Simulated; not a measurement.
Be2C: strain along the normal

Be2C (antifluorite, Fm-3m, 6.675 Å³/atom at rest) under an equal strain ε in the (001) plane with the normal axis free, as in a coherent film. PBEsol in a plane-wave DFT program (PAW, default set), 420 eV, 13×13×13 Γ-centred mesh, Fermi-Dirac smearing 0.05 eV; ions are relaxed within the symmetry of each cell.

Here s stands for strain and y for normal strain.

```
strain (%)  normal strain (%)
----------  -----------------
-1.50                    0.11
-1.00                    0.07
-0.50                    0.04
0.00                     0.00
0.50                    -0.03
1.00                    -0.06
1.50                    -0.08
3.00                        ?
```

Fit y of the 7 rows that show it with a straight line. Means: s 0, y 0.007. About the means, the sum of products is -0.45000 and the sum of squares of s is 7.0000; the slope is their ratio. Least squares gives y = 0.007 - 0.0643·s. Residuals (row less fit): 0.007, -0.001, 0.001, -0.007, -0.005, -0.003, 0.009; standard error 0.007 (degrees of freedom: 5). The slope, -0.0643, is the elastic response of the normal axis, −2C12/C11 for this plane.

Predict the withheld y at s = 3.00 from the fit, and compare with the calculation.

y = 0.007 - 0.0643 × 3.0 = -0.186%. The calculation gives -0.15%, 0.036% above the prediction. The row lies outside the fitted rows, so this is an extrapolation. From the scatter of the fitted rows alone, a prediction at this place has a standard error of 0.010%, so the miss is 3.6 times that.

One order more, fitted to all 13 runs of the series, follows each within 0.01, so the miss is the next term of a smooth law. Rows are the converged runs of the series near zero and its far end; series whose fitted rows scatter by over a few per cent of the range, as at a crossing or softening among them, aren't shown in this form. Most that stay on the fit to the last digits aren't either.
